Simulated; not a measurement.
```xyz
41
Lattice="6.1735 0.0000 0.0000 -3.0868 5.3464 0.0000 0.0000 0.0000 32.3710" Properties=species:S:1:pos:R:3 pbc="T T T"
C      0.0005     1.7823    10.0805
C     -1.5435     4.4548    10.0805
C      3.0868     1.7821    10.0797
C      1.5430     4.4557    10.0805
Si     1.5438     0.8906    10.6756
Si     0.0000     3.5643    10.6768
Si     4.6303     0.8916    10.6756
Si     3.0862     3.5642    10.6756
C      1.5442     0.8900    12.5612
C      0.0000     3.5643    12.5629
C      4.6307     0.8923    12.5612
C      3.0854     3.5642    12.5612
Si     0.0000     0.0000    13.1884
Si    -1.5447     2.6744    13.1897
Si     3.0885     0.0006    13.1897
Si     1.5430     2.6714    13.1897
C      0.0000     0.0000    15.0738
C     -1.5464     2.6767    15.0758
C      3.0913     0.0008    15.0758
C      1.5418     2.6689    15.0758
Si    -0.0059     1.7819    15.6896
Si    -1.5406     4.4605    15.6896
Si     3.0868     1.7821    15.6945
Si     1.5465     4.4504    15.6896
H      0.0009     1.7832     8.9758
H     -1.5429     4.4540     8.9758
H      3.0868     1.7821     8.9750
H      1.5420     4.4556     8.9758
H     -0.0209     1.7814    17.1870
H     -1.5336     4.4738    17.1870
H      3.0868     1.7821    17.1942
H      1.5545     4.4377    17.1870
Te     4.1136     0.0034    19.9961
Te     4.1138     3.5608    19.9961
Te     1.0329     1.7822    19.9961
Mo     2.0573     3.5654    21.7896
Mo     5.1458     1.7821    21.7896
Mo    -1.0296     5.3454    21.7896
Te     4.1153     0.0007    23.5839
Te     4.1153     3.5636    23.5839
Te     1.0297     1.7822    23.5839
```

The numbers are results of PBE+D3(BJ) (plane waves to 420 eV, PAW), not measurements. Scalar-relativistic, without spin–orbit coupling; the runs are not spin-polarised; with elements this heavy it can move edges by tenths of an eV. Its k-point mesh 5×5×1, Fermi–Dirac width 0.01 eV. A dipole correction is on.

**Question.** Name the layers and their stacking, and give its binding, gap and band alignment.

**Answer.** MoTe2 (√3×√3) on SiC(0001):H-slab (2×2), started at antiparallel, no shift, twisted by 150.0° (MoTe2 trigonal-prismatic (1H); layers strained to one cell).
```
Quantity                                                                                                           Value
---------------------------------------------------------------------------------------------------  -------------------
step of the vacuum level across the stack (top less bottom)                                                     +1.87 eV
in-plane strain of MoTe2 against the same sheet relaxed alone                                                     +1.7 %
interaction energy of the frozen layers                                                                     -18.8 meV/Å²
interaction energy without the D3 term at this geometry                                                      +4.1 meV/Å²
PBE gap over the mesh and listed points off it                                                                   1.04 eV
valence and conduction edges under the vacuum level of the lower face                                   3.03 and 1.99 eV
valence and conduction offsets, upper less lower, from the shift of the potential inside the sheets   +1.12 and -0.07 eV
pair of offsets from the separate layers' vacuum levels                                               +1.06 and -0.13 eV
alignment                                                                                            type I (straddling)
```
